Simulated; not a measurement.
Alloy series in KTaO3

Take KTaO3 in the cubic perovskite structure (space group Pm-3m, No. 221; a = 3.9853 Å) as the base.

The other end (x = 1) is ScTaO₃ in the cubic perovskite structure (space group Pm-3m, No. 221; a hypothetical phase, not in the database extracts checked): 12.33 Å³/atom, gap zero; this end may not be an ambient phase.

Sc replaces a fraction x of K; each row is one arrangement (x, atoms in the cell, starting space group or random), fully relaxed.

The values are results of plane-wave PAW DFT at the PBEsol level (unnamed code 420 eV), no SOC, not measurements.

Notes on the quantities. mixing energy: to 0.01 eV only: unlike meshes or grids; against an end that may be hypothetical.

```json
[
 {"case": "base", "volume per atom": "12.66 Å³", "mixing energy": "–"},
 {"case": "x(Sc) = 0.5, 10 atoms, Fm-3m", "volume per atom": "12.49 Å³", "mixing energy": "-0.03 eV/atom"},
 {"case": "x(Sc) = 0.5, 10 atoms, P4/mmm (arrangement A)", "volume per atom": "12.48 Å³", "mixing energy": "-0.05 eV/atom"},
 {"case": "x(Sc) = 0.5, 10 atoms, P4/mmm (arrangement B)", "volume per atom": "12.47 Å³", "mixing energy": "-0.06 eV/atom"}
]
```

Each cell is one ordered arrangement of few atoms, which overstates ordering effects compared with a random alloy. With Ta present, leaving out spin-orbit coupling can change the band edges. Stability against distortions was not tested. No Hubbard U is applied, and correlation can decide whether such a compound is a metal. The final runs are not spin-polarised.
